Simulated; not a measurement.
Al on the 1x1 (100) surface of rock-salt MgO (cut with top plane Mg + O), one in a 2x2 cell, energies for each (36.2 Å²). Energies are against an atom of fcc Al, without zero-point or thermal terms; each row is named by its start.

Level of theory: PBE (plane waves to 420 eV, PAW).

Model: 33-atom slab, 6.4 Å thick at the start under the adsorbate (thin: gaps and levels are the slab's own), 3x3x1 mesh, Fermi-Dirac 0.01 eV, dipole correction, 16 atoms held, the rest relaxed; each run with such symmetry as its start has; spin-polarised, no spin-orbit, no U, no dispersion correction.

A negative adsorption energy means that the adsorbate is more stable on the surface than in its reference. Starts that drift may end in the same place: the bridge start slid onto the O atom. Symmetry keeps Al from sliding off the top and hollow sites, so a drift of 0.0 there doesn't show that the site is a minimum. The vacuum step is the vacuum level on the Al side less that on the other side. Heights count from the host atoms within 0.3 Å of the top one. "Bonded to" goes by distances set against atomic sizes, not by the electrons: over the hollow, O is nearer to Al than the two Mg atoms listed, so that entry is no proof of Al-Mg bonds. Moments of ungapped slabs depend on the mesh.

| starting site | E_ads (eV) | height (Å) | nearest host atom (Å) | bonded to | change of the vacuum step (eV) | lateral drift (Å) | moment (μB) |
|---|---|---|---|---|---|---|---|
| top O | 2.35 | 2.13 | O 1.95 | O | 1.96 | 0.0 | 1.0 |
| top Mg | 3.20 | 3.11 | Mg 3.08 | Mg | 0.34 | 0.0 | 1.0 |
| hollow Mg-Mg-O-O | 2.71 | 2.22 | O 2.60 | 2 Mg | 1.17 | 0.0 | 1.0 |
| bridge Mg-O (span 2.1 Å) | 2.34 | 2.12 | O 1.95 | O | 1.94 | 1.1 | 1.0 |
